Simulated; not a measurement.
Subject: the formation energy of BeS (wurtzite, P6₃mc) from the elements. Reaction: S (Fddd) + Be (hcp) → BeS (wurtzite). A negative value means that the right-hand side lies lower. The value is per atom of the solid.

BeS (wurtzite, P6₃mc), 4 atoms in the cell; this is a structure built by hand that this text hasn't matched to a measured one, k-point mesh 12×12×6 on the run's own vectors.
```xyz
4
Lattice="3.3950 0.0000 0.0000 -1.6975 2.9401 0.0000 0.0000 0.0000 5.6018" Properties=species:S:1:pos:R:3 pbc="T T T"
Be     1.6975     0.9800    -0.0028
Be     0.0000     1.9601     2.7980
S      1.6975     0.9800     3.5051
S      0.0000     1.9601     0.7042
```

S (Fddd), 32 atoms in the cell, k-point mesh 4×4×4 on the run's own vectors. Conventional cell: a = 10.3249 Å, b = 12.6972 Å, c = 24.3792 Å, α = β = γ = 90.00°.

Be (hcp, P6₃/mmc), 2 atoms in the cell, k-point mesh 30×30×16 on the run's own vectors. Conventional cell: a = b = 2.2155 Å, c = 3.4960 Å, α = β = 90.00°, γ = 120.00°.

Plane-wave PAW calculations with the program, its PAW set soft_1, cutoff 500 eV. The structures are at rest with PBE+D3(BJ); other levels are single points on them. Neutral cells; Fermi-Dirac smearing of at most 0.10 eV in the solids, energies taken to zero width. The lattices are those relaxed with PBE+D3(BJ), so at other levels the solids can be strained. Larger cells are relaxed from a start prepared with the learned potential CHGNet, on a coarser mesh till forces fall under 0.03 eV/Å, which some starts already meet. A dispersion term (D3(BJ), or D4 for r2SCAN) was computed beside these levels and is taken off wherever the name lacks it. Space groups of crystals are read within 0.01 Å. No zero-point or thermal terms. No structure search was made; lower ones may exist.

Question: Estimate the value that r2SCAN returns for this input.

Answer: -1.22 eV/atom, for S (Fddd) + Be (hcp) → BeS (wurtzite).
